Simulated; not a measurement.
# By hand: reaction energy

We look at the reaction energy. Reaction: Cs(BN)8 (Cm) + Cs (bcc) → 2 Cs(BN)4 (P6₃/mmc). The sign is products less reactants.

Cs(BN)4 (P6₃/mmc), 18 atoms in the cell; P6₃/mmc holds only nearly, as the relaxed atoms sit slightly off it and strictly have the lower symmetry Amm2; this is a structure built by hand that this text hasn't matched to a measured one. Conventional cell: a = b = 5.022 Å, c = 16.034 Å, α = β = 90.00°, γ = 120.00°.

Cs(BN)8 (Cm), 17 atoms in the cell; this is a structure built by hand that this text hasn't matched to a measured one; metallic (partly filled levels) with PBE. Conventional cell: a = 8.692 Å, b = 5.019 Å, c = 11.084 Å, α = 90.00°, β = 90.07°, γ = 90.00°.

The program with PAW potentials; structures come from PBE+D3(BJ) relaxations, nuclei static, no net charge. The program runs with its default PAW set. Other levels take these structures. The lattices are those relaxed with PBE+D3(BJ), so at other levels the solids can be strained, which adds to the spread. Larger cells are relaxed on a coarser mesh till forces fall under 0.03 eV/Å, which some starts already meet. A dispersion term (D3(BJ), or D4 for r2SCAN) was computed beside these levels and is taken off wherever the name lacks it. Spin-orbit coupling is left out.

Total energies of the cells in eV, at zero smearing width. They compare only within one column; the weights balance every element.

| cell | atoms | weight | r2SCAN | LDA |
|---|---|---|---|---|
| Cs(BN)4 (P6₃/mmc) | 18 | +1 | -15724.24447 | -15219.98756 |
| Cs(BN)8 (Cm) | 17 | −1 | -10038.58012 | -9715.33217 |
| Cs (bcc) | 1 | −1 | -5685.91527 | -5504.85290 |

r2SCAN: (-15724.24447) − (-10038.58012) − (-5685.91527) = 0.251 eV.

LDA: (-15219.98756) − (-9715.33217) − (-5504.85290) = 0.198 eV.

What follows from the r2SCAN value: Per mole of the reaction as written, 0.251 eV × 96.485 = 24.2 kJ.
